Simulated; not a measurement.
An input for tetragonal HfO2 with two N and one O vacancy, 48 sites:

Input:
```yaml
crystal:
  lattice:
    - [7.13886237, 7.347656147, -0.033024823]
    - [-7.107773605, 7.316567382, -0.043995874]
    - [0.004005719, -0.028121578, 5.277074909]
  atoms:
    - { symbol: Hf, position: [0.265672116, 0.505923736, 0.445198362] }
    - { symbol: Hf, position: [0.507144412, 0.747280997, 0.534845645] }
    - { symbol: Hf, position: [0.252364247, 0.011687869, 0.479094766] }
    - { symbol: Hf, position: [0.507916947, 0.258158674, 0.514835563] }
    - { symbol: Hf, position: [0.771969385, 0.504203079, 0.48603118] }
    - { symbol: Hf, position: [0.017679999, 0.736197471, 0.537478947] }
    - { symbol: Hf, position: [0.756538325, 0.00583392, 0.482478909] }
    - { symbol: Hf, position: [0.010896738, 0.254298193, 0.434139861] }
    - { symbol: Hf, position: [0.018862742, 0.524515571, 0.050644483] }
    - { symbol: Hf, position: [0.267832041, 0.740562268, -0.011410272] }
    - { symbol: Hf, position: [-0.005107618, -0.010875592, 0.034621529] }
    - { symbol: Hf, position: [0.267462869, 0.245396965, -0.002033866] }
    - { symbol: Hf, position: [0.524081419, 0.510164952, 0.030141115] }
    - { symbol: Hf, position: [0.757123884, 0.74156162, -0.031698079] }
    - { symbol: Hf, position: [0.506508689, 0.00857814, 0.038220341] }
    - { symbol: Hf, position: [0.765498721, 0.239624738, -0.032413648] }
    - { symbol: N, position: [0.133149684, 0.37727272, 0.23489528] }
    - { symbol: O, position: [0.395049409, 0.635440418, 0.277704198] }
    - { symbol: O, position: [0.074898161, 0.913264419, 0.390028315] }
    - { symbol: O, position: [0.379114637, 0.139871868, 0.291042259] }
    - { symbol: O, position: [0.617328586, 0.399419907, 0.353098745] }
    - { symbol: O, position: [0.88727242, 0.635999647, 0.285566877] }
    - { symbol: O, position: [0.584532351, 0.907531331, 0.370988734] }
    - { symbol: O, position: [0.879303004, 0.133179533, 0.271707012] }
    - { symbol: O, position: [0.392811991, 0.611281801, 0.786149785] }
    - { symbol: O, position: [0.091394561, 0.837273242, 0.866867711] }
    - { symbol: O, position: [0.377213889, 0.099845953, 0.789095165] }
    - { symbol: O, position: [0.612068357, 0.357467159, 0.83629336] }
    - { symbol: O, position: [0.88713793, 0.611910871, 0.783144644] }
    - { symbol: O, position: [0.584842167, 0.846963979, 0.864612559] }
    - { symbol: O, position: [0.879693796, 0.098499108, 0.778608631] }
    - { symbol: N, position: [0.140440865, 0.648055434, 0.249553097] }
    - { symbol: O, position: [0.338650469, 0.902122426, 0.160177998] }
    - { symbol: O, position: [0.13332615, 0.117628752, 0.171307982] }
    - { symbol: O, position: [0.387674521, 0.384552852, 0.183749936] }
    - { symbol: O, position: [0.641772792, 0.640212408, 0.225700324] }
    - { symbol: O, position: [0.830913173, 0.898045702, 0.15552193] }
    - { symbol: O, position: [0.632062503, 0.142776082, 0.210052848] }
    - { symbol: O, position: [0.865615329, 0.388554324, 0.172027824] }
    - { symbol: O, position: [0.13533068, 0.578495079, 0.736794838] }
    - { symbol: O, position: [0.33068768, 0.8437115, 0.646214616] }
    - { symbol: O, position: [0.140515016, 0.170495345, 0.678408773] }
    - { symbol: O, position: [0.343149863, 0.352160524, 0.68123418] }
    - { symbol: O, position: [0.639802998, 0.613240231, 0.719306834] }
    - { symbol: O, position: [0.836599711, 0.844114584, 0.651067848] }
    - { symbol: O, position: [0.629819478, 0.11835622, 0.713075235] }
    - { symbol: O, position: [0.880382993, 0.354144081, 0.669081183] }
basis:
  ecutwfc: 500
  ecutrho_ratio: 4
  xc_grid: 4
kpoints:
  mp_grid: { grid: [2, 2, 4] }
hamiltonian:
  xc: r2scan
  dispersion: none
  pseudopotentials: { kind: paw }
scf:
  n_extra_bands: 36
  occupations: { method: fermi_dirac, width: 0.01 }
  convergence: { dr2_threshold: 0.000000001 }
output:
  eigenstates: { kpoints: [[0, 0, 0]], e_range: [-4, 6], localisation: true }
  eigenvalues: true
```

These are r2SCAN (plane waves to 500 eV, PAW) values and carry that method's errors. Spin–orbit coupling is left out. Its k-point mesh 2×2×4, Fermi–Dirac width 0.01 eV.

### Question
What does the end of the output print (band table and long remarks left out, numbers rounded to eight decimals)?

### Answer
```
SCF converged after 13 iterations
Free energy (F): -269080.838831 eV
Harris-Foulkes:  -269080.838831 eV  (|F-HF|=0.00e0)
Internal energy: -269080.838831 eV  (E = F + TS)
E sigma→0 (E₀):  -269080.838831 eV
Fermi energy:    16.207941 eV
--- Per-component energies (eV) ---
  E_band       = -416.115538
  E_kinetic    = 12100.799770
  E_local      = -96634.838626  (includes V_loc(G=0)·N_el)
  E_nonlocal   = -18494.198147
  E_hartree    = 44214.637060
  E_xc         = -6785.615866
  E_vxc        = -7925.488412  (∫ρ·V_xc dr)
  E_paw        = -116117.272439  (= ΣΔE_a)
  E_vpaw       = 21675.160382  (= ΣTr[D̂ρ^β])
  E_aug_tail   = 0.029803  (compensation charges beyond the density's cutoff)
  E_vtau       = 433.145944  (kinetic-family band-sum trace: ∫τ·v_τ [+ j·A + Jᵃ·Aᵃ] dr)
  E_ewald      = -87368.539320
  E_core_change = 4.158934  (= ΣΔE_core)
  E_smearing   = 0.000000  (= −TS)
  E_closure    = 0.000000  (closes the sum)
  Σ components = -269080.838831   (vs F -269080.838831, Δ=0.00e0)
```

Cost: very roughly 9 core-minutes.
